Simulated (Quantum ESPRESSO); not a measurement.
Quick settings and what they miss: Al2Pt (P1, 3 atoms in the cell)

Self-consistent single point.

```xyz
3
Lattice="0.0000 2.9492 2.9492 2.9492 0.0000 2.9492 2.9492 2.9492 0.0000" Properties=species:S:1:pos:R:3 pbc="T T T"
Al     1.5037     1.4596     1.4821
Al     4.4224     4.4160     4.4141
Pt    -0.0278     0.0227     0.0022
```

Method: LDA (PZ), PSlibrary PAW (LDA) pseudopotentials (plane waves; Quantum ESPRESSO).

Base settings: ecutwfc = 45 Ry; ecutrho = 450 Ry; occupations = smearing; smearing = marzari-vanderbilt; degauss = 0.0147 Ry; potentials = {Al: Al.pz-n-kjpaw_psl.1.0.0.UPF, Pt: Pt.pz-n-kjpaw_psl.1.0.0.UPF}; K_POINTS = automatic 7 7 7 0 0 0; conv_thr = 1e-10 Ry; mixing_beta = 0.4.

Tight run (finer mesh or higher cutoff; not a proven limit): ecutwfc: 45 Ry → 63 Ry; ecutrho: 450 Ry → 630 Ry; conv_thr: 1e-10 Ry → 7.3e-11 Ry; K_POINTS: automatic 7 7 7 0 0 0 → automatic 10 10 10 0 0 0. It gave Fermi level (on the code's own zero) 9.51 eV; pressure -3.02 GPa; largest force (vector length) 0.464 eV/Å.

Quick runs, as changes from the base:
- A: the base itself
- B: ecutwfc: 45 Ry → 27 Ry; ecutrho: 450 Ry → 270 Ry; smearing: marzari-vanderbilt → fermi-dirac; degauss: 0.0147 Ry → 0.036749 Ry; K_POINTS: automatic 7 7 7 0 0 0 → automatic 6 6 6 0 0 0
- C: ecutwfc: 45 Ry → 36 Ry; ecutrho: 450 Ry → 360 Ry; K_POINTS: automatic 7 7 7 0 0 0 → automatic 2 2 2 0 0 0
- D: ecutwfc: 45 Ry → 36 Ry; ecutrho: 450 Ry → 360 Ry; smearing: marzari-vanderbilt → fermi-dirac; degauss: 0.0147 Ry → 0.0099958 Ry; conv_thr: 1e-10 Ry → 7.3e-06 Ry; K_POINTS: automatic 7 7 7 0 0 0 → automatic 6 6 6 0 0 0
- E: ecutwfc: 45 Ry → 22 Ry; ecutrho: 450 Ry → 220 Ry; conv_thr: 1e-10 Ry → 7.3e-06 Ry; K_POINTS: automatic 7 7 7 0 0 0 → automatic 8 8 8 1 1 1
- F: ecutwfc: 45 Ry → 27 Ry; ecutrho: 450 Ry → 270 Ry; K_POINTS: automatic 7 7 7 0 0 0 → automatic 3 3 3 1 1 1

Energies are extrapolated to zero smearing width, which holds to low order in the width alone (under cold and Methfessel-Paxton smearing the free energy itself is taken).

Dashes: time of C, under 30 s; pressure of D, E, not trusted under this conv_thr with d or f elements.

The count of work is k-points × plane waves × bands × iterations; it is no time. Core times come from one kind of shared machine and are given to one figure; runs under 30 s give none.

The starting cell comes from a database of computed structures (which also holds hypothetical and non-ambient phases and stackings), without a prior relaxation at this level. Its atoms were displaced at random from the sites of space group no. 225. Spin polarisation is off. In the base run, with a pressure of about -3 GPa the cell is away from its equilibrium volume at this level.

| run | energy less tight (meV/atom) | pressure less tight (GPa) | largest miss in a force vector (eV/Å) | count of work / tight | core time / tight (rough) |
|---|---|---|---|---|---|
| A | 5.9 | -0.02 | 0.021 | 0.20 | 0.2 |
| B | 17.7 | 0.55 | 0.013 | 0.062 | 0.1 |
| C | -6.4 | -4.48 | 0.334 | 0.0051 | – |
| D | 2.1 | – | 0.007 | 0.043 | 0.07 |
| E | 39.3 | – | 0.013 | 0.27 | 0.2 |
| F | -8.7 | -0.55 | 0.016 | 0.027 | 0.07 |

Among the runs at the tight run's level, the energy misses run from 2.1 to 39.3 meV/atom.
